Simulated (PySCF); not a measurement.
PySCF 2.14.0, CAM-B3LYP/def2-svp: selenium hexafluoride (F[Se](F)(F)(F)(F)F), 7 atoms. The geometry is a generated start, not checked to be a minimum at this level.

- task: energy
- method: cam-b3lyp
- basis: def2-svp
- mol.max_memory: 7000 MB
- mf.init_guess: minao (default)
- mf.DIIS: CDIIS (default)
- mf.diis_space: 8 (default)
- mf.conv_tol: 1e-09 (default)
- mf.grids.level: 3 (default)
- basis functions (reference run): 116
- grid points (reference run): 106000

```xyz
7

F      0.7143    -0.5008    -1.4750
Se     0.0007    -0.0002    -0.0007
F      1.3741    -0.5602     0.8574
F     -0.7324    -1.5401     0.1682
F     -1.3758     0.5595    -0.8552
F      0.7340     1.5399    -0.1679
F     -0.7150     0.5019     1.4734
```
Charge 0, spin multiplicity 1.

The reference run uses exact four-centre integrals. One run each, on a shared machine, so no times are given.

Settings tried, all else as in the reference:
- density fitting of J alone, exact K
- COSX exchange (sgx_fit, pjs) with fitted J, mf.with_df.grids_level_i = 1, mf.with_df.grids_level_f = 4
- COSX exchange (sgx_fit, pjs) with fitted J, mf.with_df.grids_level_i = 1, mf.with_df.grids_level_f = 3
- COSX exchange (sgx_fit, pjs) with fitted J, mf.with_df.grids_level_i = 1, mf.with_df.grids_level_f = 2 (default)
- COSX exchange (sgx_fit, pjs) with fitted J, mf.with_df.grids_level_i = 1, mf.with_df.grids_level_f = 1
- density fitting, auxbasis = def2-universal-jfit
- density fitting, auxbasis = autoaux
- density fitting

Which of these stay within 1.0 meV/atom in energy of the reference run?

Within it: density fitting; density fitting, auxbasis = autoaux; COSX exchange (sgx_fit, pjs) with fitted J, mf.with_df.grids_level_i = 1, mf.with_df.grids_level_f = 2 (default); COSX exchange (sgx_fit, pjs) with fitted J, mf.with_df.grids_level_i = 1, mf.with_df.grids_level_f = 3; density fitting of J alone, exact K; COSX exchange (sgx_fit, pjs) with fitted J, mf.with_df.grids_level_i = 1, mf.with_df.grids_level_f = 4. At the edge (between 0.75 and 1.33 times the tolerance): COSX exchange (sgx_fit, pjs) with fitted J, mf.with_df.grids_level_i = 1, mf.with_df.grids_level_f = 1. Outside: density fitting, auxbasis = def2-universal-jfit.

```csv
setting,energy against the reference
density fitting,+0.0082 meV/atom
"density fitting, auxbasis = autoaux",+0.10 meV/atom
"COSX exchange (sgx_fit, pjs) with fitted J, mf.with_df.grids_level_i = 1, mf.with_df.grids_level_f = 2 (default)",−0.53 meV/atom
"COSX exchange (sgx_fit, pjs) with fitted J, mf.with_df.grids_level_i = 1, mf.with_df.grids_level_f = 3",−0.56 meV/atom
"density fitting of J alone, exact K",−0.57 meV/atom
"COSX exchange (sgx_fit, pjs) with fitted J, mf.with_df.grids_level_i = 1, mf.with_df.grids_level_f = 4",−0.57 meV/atom
"COSX exchange (sgx_fit, pjs) with fitted J, mf.with_df.grids_level_i = 1, mf.with_df.grids_level_f = 1",−1.0 meV/atom
"density fitting, auxbasis = def2-universal-jfit",+17000 meV/atom
```

Total energies are compared; such shifts often cancel in part in energy differences. sgx_fit (COSX, pjs=True) fits J as well, so its difference is the sum of the grid's shift in exchange and the fit's in Coulomb. def2-universal-jfit is made for Coulomb alone and misses functions that exchange needs. Also tried and not ranked: density fitting, auxbasis = def2-universal-jkfit (same energy as a listed run). The tolerance is a choice made for this comparison.
